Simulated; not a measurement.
Take LaGaO3 (space group R-3c, No. 167; a = 5.523 Å, c = 13.273 Å (hexagonal axes)) as the base. Axes: x lies along a and z along c of the hexagonal cell.

Calculations: PBEsol/PAW, no spin-orbit coupling.

Strains are applied to the cell and any free atomic positions relax; under biaxial strain the out-of-plane vector relaxes too.

One change was made to it. Results:

```csv
quantity,base,after
electron mass,"0.37 mₑ along c, 0.59 mₑ across (at Γ)","0.38 mₑ out of plane, 0.58 mₑ in plane (at Γ)"
band gap,3.70 eV,3.57 eV
energy relative to the base (free energy F),0 meV/atom,+1.3 meV/atom
```

Task: What was done to the base?
A. uniaxial strain ε_zz = −2.55 %
B. uniaxial strain ε_zz = +3.36 %
C. biaxial strain −2.79 %, plane normal [001], relaxed out of plane
D. biaxial strain +0.69 %, plane normal [001], relaxed out of plane

Result: D, biaxial strain +0.69 %, plane normal [001], relaxed out of plane. For comparison, the band gap in the other runs: uniaxial strain ε_zz = +3.36 % gives 3.37 eV; biaxial strain −2.79 %, plane normal [001], relaxed out of plane gives 4.13 eV; uniaxial strain ε_zz = −2.55 % gives 3.90 eV.

Masses are band curvatures over ±0.01 Å⁻¹ around the edge. No phonon test of stability was made.
